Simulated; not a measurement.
# A computed series for ZrO2: response to strain

Consider ZrO$_{2}$ (space group P4_2/nmc, No. 137; a = 3.621 Å, c = 5.284 Å). Axes: x, y, z lie along a, b, c of the conventional cell.

Strains are applied to the cell and any free atomic positions relax; under biaxial strain the out-of-plane vector relaxes too; under stress the whole cell relaxes.

Level of theory: PBE, PAW, cutoff 420 eV, no spin-orbit coupling, earlier PAW set.

```csv
case,band gap,gap character,volume per atom
base,4.04 eV,"indirect, k = (0.222, 0.222, 0) in the run's primitive reciprocal basis → Γ",11.55 Å³
"biaxial strain −2.33 %, plane normal [001], relaxed out of plane",4.25 eV,"indirect, Z → Γ",11.14 Å³
tensor shear ε_xz = −0.76 %,4.05 eV,"indirect, k = (0.222, 0.222, 0) in the run's primitive reciprocal basis → Γ",11.55 Å³
"uniaxial stress, 2 GPa tension along z",4.09 eV,"indirect, Z → Γ",11.63 Å³
```

Stability under load was not tested beyond the relaxation. This is not the structure that ZrO2 has at room temperature and ambient pressure. Labels are those of the standard path for the cell's own space group.
